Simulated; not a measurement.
Model: beta-cristobalite SiO2(100) with geminal silanols, 2x2 cell, lowest Si atoms H-capped and held; cell 10.3 x 10.3 Å; in-plane lattice constant set by hand; about 5 Å thick over the host's atoms, 20 atoms held. Calculation: PBE-D3(BJ) (plane waves to 420 eV, PAW). k mesh 1 x 1 x 1. The slab states were run without spin polarisation. Slab thickness, cell and mesh are as stated and are not converged limits. All energies are electronic energies at 0 K, without vibrations. Each state was relaxed from one prepared geometry.

End state of this step: H2O attacks the fragment of BCl3 (once exchanged) and HCl forms. Atoms near the product:

```
atom    x (Å)   y (Å)  z (Å)
------  -----  ------  -----
O(36)   1.443  10.337  6.671
H(37)   1.263  10.022  7.586
O(40)   0.682   5.277  7.029
B(a0)   3.591   6.715  7.639
Cl(a1)  1.088   9.184  9.590
Cl(a3)  4.943   7.610  8.431
O(b0)   2.366   6.861  8.192
H(b1)   1.709   8.127  9.065
H(b2)   1.671   6.277  7.740
```

Q: What energy does it take to move HCl into the gas, one a cell, with the surface relaxed behind it, and what are its closest contacts before it leaves?

A: 0.40 eV. Its closest contacts to the rest of the cell: H(b1)...O(b0) 1.67 Å, Cl(a1)...H(37) 2.18 Å, H(b1)...H(b2) 2.28 Å.

The cristobalite slab is an idealised model of a hydroxylated silica surface, not a relaxed bulk phase.
